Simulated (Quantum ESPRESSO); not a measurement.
A user runs Quantum ESPRESSO on BeSe (F-43m, 2 atoms in the cell) and asks whether the run is sound. The aim is a self-consistent single point with DFT, PBEsol, plane waves, PSlibrary PAW (PBE) pseudopotentials.

Cell that was meant: a = 3.7193 Å, b = 3.7193 Å, c = 3.7193 Å, α = 60.00°, β = 60.00°, γ = 60.00°.

Part of the input:

```fortran
 occupations = 'smearing',
 smearing = 'fermi-dirac',
 degauss = 0.00147,
 tot_charge = -1,
 input_dft = 'pbesol',
/
&ELECTRONS
```

Output (repeated stretches shortened):

```
     file Be.pbe-n-kjpaw_psl.1.0.0.UPF: wavefunction(s)  2S 2P renormalized
   [... lines left out ...]
        k(    1) = (   0.0000000   0.0000000   0.0000000), wk =   0.0015026
        k(    2) = (  -0.0909091   0.0909091  -0.0909091), wk =   0.0120210
        k(    3) = (  -0.1818182   0.1818182  -0.1818182), wk =   0.0120210
   [... 53 lines left out ...]

     Dense  grid:    15473 G-vectors     FFT dimensions: (  36,  36,  36)

     Smooth grid:     8393 G-vectors     FFT dimensions: (  30,  30,  30)

     Initial potential from superposition of free atoms

     starting charge       7.9998, renormalised to       9.0000
     Self-consistent Calculation

     iteration #  1     ecut=    40.00 Ry     beta= 0.30

     total energy              =    -192.17543361 Ry
     estimated scf accuracy    <       0.10467145 Ry

     iteration #  2     ecut=    40.00 Ry     beta= 0.30

     total energy              =    -192.17853158 Ry
     estimated scf accuracy    <       0.01589271 Ry

     iteration #  3     ecut=    40.00 Ry     beta= 0.30

     total energy              =    -192.18271044 Ry
     estimated scf accuracy    <       0.00059289 Ry

   [... 3 blocks of this kind left out ...]

     iteration #  7     ecut=    40.00 Ry     beta= 0.30

     total energy              =    -192.18304680 Ry
     estimated scf accuracy    <       0.00000003 Ry

     iteration #  8     ecut=    40.00 Ry     beta= 0.30
     End of self-consistent calculation

     the Fermi energy is     8.4743 ev

!    total energy              =    -192.18304683 Ry
     estimated scf accuracy    <          4.1E-09 Ry
     smearing contrib. (-TS)   =      -0.00023250 Ry
     internal energy E=F+TS    =    -192.18281432 Ry

     convergence has been achieved in   8 iterations

     Forces acting on atoms (cartesian axes, Ry/au):

     atom    1 type  1   force =     0.00000000    0.00000000    0.00000000
     atom    2 type  2   force =     0.00000000   -0.00000000    0.00000000

     Total force =     0.000000     Total SCF correction =     0.000000

          total   stress  (Ry/bohr**3)                   (kbar)     P=      433.08
   0.00294399  -0.00000000  -0.00000000          433.08       -0.00       -0.00
  -0.00000000   0.00294399   0.00000000           -0.00      433.08        0.00
   0.00000000   0.00000000   0.00294399            0.00        0.00      433.08

   JOB DONE.
```

Is anything amiss in this input, and did it matter?

The run is not sound. The fault is an unintended net charge. A charged periodic cell changes the electron count and is neutralised by a uniform background, so energy, forces and pressure belong to another system. To fix it, remove the charge. The run converged in 8 iterations without an error; against the sound input the pressure goes from -5.13 to 43.31 GPa and no clean gap remains on the mesh (levels overlap or are partly filled), against 2.66 eV before. The full log also holds: “c_bands:  1 eigenvalues not converged”.

An input that runs soundly differs in these lines (not the only fix; some lines may just follow from the change or write a value another way):
```diff
- tot_charge = -1,
```

With that input, the run converged in 9 iterations: free energy E − TS -2622.9898 eV; top of the valence band (on the code's own zero) 4.49 eV; gap on the k-point mesh 2.66 eV; pressure -5.13 GPa (DFT, PBEsol, plane waves, PSlibrary PAW (PBE) pseudopotentials).

On the sound input: the starting cell comes from a database of computed structures (which also holds hypothetical and non-ambient phases and stackings), without a prior relaxation at this level. Its lattice was rescaled by a random factor within 2.5 % of one. With a pressure of about -5 GPa the cell is away from its equilibrium volume at this level.
